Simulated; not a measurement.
Take HgS in the zinc blende structure (space group F-43m, No. 216; a = 5.8119 Å) as the base. Axes: x, y, z lie along the cube axes.

Structures relaxed with LDA, without spin-orbit coupling.

Base:

Simulated powder pattern, Cu Kα1, λ = 1.54056 Å (kinematic, ideal powder, no thermal factors, no anomalous dispersion; the 8 strongest lines at most, above 2 %, up to 2θ = 90°):

```csv
2θ (°),I/Imax (%),hkl
26.54,100,(111)
30.74,35,(200)
44.03,51,(220)
52.15,48,(311)
70.58,20,(331)
72.70,13,(420)
80.97,18,(422)
87.05,16,(333)
```

After one change:

Simulated powder pattern, Cu Kα1, λ = 1.54056 Å (kinematic, ideal powder, no thermal factors, no anomalous dispersion; the 8 strongest lines at most, above 2 %, up to 2θ = 90°):

```
2θ (°)  I/Imax (%)
------  ----------
26.28          100
29.83           12
30.74           23
43.36           35
44.03           17
50.82           17
52.01           32
69.47           14
```

### Question
Which change produced these results?
(A) uniaxial strain ε_zz = −3.00 %
(B) uniaxial strain ε_zz = −0.50 %
(C) uniaxial strain ε_zz = +3.00 %
(D) uniaxial strain ε_zz = −1.50 %

### Answer
C, uniaxial strain ε_zz = +3.00 %. Its volume per atom is 25.28 Å³ against 24.54 Å³, and its space group is I-4m2 (No. 119).

No phonon test of stability was made. The final runs are not spin-polarised.
